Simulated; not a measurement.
**RbVN2: biaxial strain −1.23 %, plane normal [001], relaxed out of plane**

The reference is RbVN2 (space group I-42d, No. 122; a = 5.738 Å, c = 8.173 Å; a cell from a computed database, its experimental status unchecked). Axes: x, y, z lie along a, b, c of the conventional cell.

Perturbation: compressive biaxial strain of 1.23 % in the plane normal to [001], as in epitaxy on a mismatched substrate; the out-of-plane cell vector and the atoms relax.

Method: plane-wave PAW DFT at the PBEsol level (unnamed code 420 eV), no spin-orbit coupling. k-mesh 8×8×8 (Γ-centred); smearing 0.05 eV (Fermi–Dirac).

The volume per atom falls by 0.21 Å³ (16.82 Å³ → 16.61 Å³) and the shortest interatomic distance falls by 0.0025 Å (1.788 Å → 1.785 Å). The energy goes up by 1.6 meV/atom and the pressure (mean of the normal stresses, compression positive) goes from zero to 8.5 kbar. The band gap hardly moves (0.67 eV against 0.66 eV) and the gap character changes from indirect, Γ → k = (0.125, 0.125, -0.125) in the run's primitive reciprocal basis to indirect, Γ → k = (0, 0, 0.125) in the run's primitive reciprocal basis. The smallest direct gap stays 0.79 eV and the width of the top valence band hardly moves (1.24 eV against 1.26 eV). The electron mass changes from 0.63 mₑ along k, 0.32 mₑ across (off the special points) to 0.55 mₑ along k, 0.31 mₑ across (off the special points) and the valence-band top at Γ (three highest levels, from the VBM) goes from 0.00, 0.00, -0.33 eV to 0.00, 0.00, -0.45 eV. The out-of-plane strain is +1.21 % and the ratio −ε⊥/ε∥ amounts to 0.98. The mean in-plane stress (compression positive) is +1.3 GPa.

Effective masses come from finite differences of ±0.01 Å⁻¹. Along k means along the line from Γ to the band edge. Stability against distortions was not tested. Seeded moments were not kept for the base. All final runs are without spin polarisation.
